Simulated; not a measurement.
Starting structure for Br on the 1x1 (0001) surface of hexagonal WC (cut with top plane W), one in a 2x2 cell, started at the site 'over C at depth 1.4 Å'.

```yaml
crystal:
  lattice:
    - [5.84411, 0.00000, 0.00000]
    - [-2.92206, 5.06115, 0.00000]
    - [0.00000, 0.00000, 28.00000]
  atoms:
    - { symbol: W, position: [0.00000, 0.00000, 0.34912] }
    - { symbol: W, position: [0.00000, 0.50000, 0.34912] }
    - { symbol: W, position: [0.50000, 0.00000, 0.34912] }
    - { symbol: W, position: [0.50000, 0.50000, 0.34912] }
    - { symbol: C, position: [0.33333, 0.16667, 0.39763] }
    - { symbol: C, position: [0.33333, 0.66667, 0.39763] }
    - { symbol: C, position: [0.83333, 0.16667, 0.39763] }
    - { symbol: C, position: [0.83333, 0.66667, 0.39763] }
    - { symbol: W, position: [0.00000, 0.00000, 0.44911] }
    - { symbol: W, position: [0.00000, 0.50000, 0.44911] }
    - { symbol: W, position: [0.50000, 0.00000, 0.44911] }
    - { symbol: W, position: [0.50000, 0.50000, 0.44911] }
    - { symbol: C, position: [0.33333, 0.16667, 0.50000] }
    - { symbol: C, position: [0.33333, 0.66667, 0.50000] }
    - { symbol: C, position: [0.83333, 0.16667, 0.50000] }
    - { symbol: C, position: [0.83333, 0.66667, 0.50000] }
    - { symbol: W, position: [0.00000, 0.00000, 0.55089] }
    - { symbol: W, position: [0.00000, 0.50000, 0.55089] }
    - { symbol: W, position: [0.50000, 0.00000, 0.55089] }
    - { symbol: W, position: [0.50000, 0.50000, 0.55089] }
    - { symbol: C, position: [0.33333, 0.16667, 0.60237] }
    - { symbol: C, position: [0.33333, 0.66667, 0.60237] }
    - { symbol: C, position: [0.83333, 0.16667, 0.60237] }
    - { symbol: C, position: [0.83333, 0.66667, 0.60237] }
    - { symbol: W, position: [0.00000, 0.00000, 0.65088] }
    - { symbol: W, position: [0.00000, 0.50000, 0.65088] }
    - { symbol: W, position: [0.50000, 0.00000, 0.65088] }
    - { symbol: W, position: [0.50000, 0.50000, 0.65088] }
    - { symbol: Br, position: [0.33333, 0.16667, 0.73517] }
```

The numbers are results of PBE (plane waves to 420 eV, PAW), not measurements.

Slab: 29 atoms, 8.4 Å thick at the start under the adsorbate (thin: gaps and levels are the slab's own); k 6x6x1, smearing 0.1 eV, dipole-corrected; 12 atoms held, the rest relaxed; symmetry of the start imposed; no spin, no spin-orbit, no U, no dispersion correction. Held atoms (counted from 1): 1, 2, 3, 4, 5, 6, 7, 8, 9, 10, 11, 12.

Q: Which atoms move most when this structure relaxes, how far, and what energy is gained?

A: the energy falls by 0.40 eV. At the end it is bonded to 3 W. In PBE it is, or lies within 0.03 eV of, the lowest of the starts that converged. Moves over a fifth of the largest (Å, atoms counted from 1):

```csv
atom,Δx,Δy,Δz
Br29,0.00,0.00,-0.38
```

Path of the relaxation:

```csv
step,E − E_final (eV),largest force component (eV/Å)
1,0.396,1.479
2,0.103,0.891
3,0.013,0.292
4,0.001,0.071
5,0.001,0.058
6,0.000,0.004
```
